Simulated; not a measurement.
## A computed series for HfN: response to strain

Consider HfN in the rock salt structure (space group Fm-3m, No. 225; a = 4.548 Å; relaxed with 0.1 eV smearing). Axes: x, y, z lie along the cube axes.

Strains are applied to the cell and any free atomic positions relax.

Computed with an electronic-structure code, PBE, PAW, cutoff 420 eV, no spin-orbit coupling.

Candidates:
(a) uniaxial strain ε_zz = +1.50 %
(b) uniaxial strain ε_zz = +3.00 %
(c) uniaxial strain ε_zz = +1.00 %

Notes on the quantities. energy relative to the base: free energy F.

### Question
Order them by energy relative to the base, highest first.

### Answer
(b) uniaxial strain ε_zz = +3.00 % (+17 meV/atom), (a) uniaxial strain ε_zz = +1.50 % (+4.4 meV/atom), (c) uniaxial strain ε_zz = +1.00 % (+2.0 meV/atom)

No phonon test of stability was made. All final runs are without spin polarisation. An odd electron count without spin: HfN.
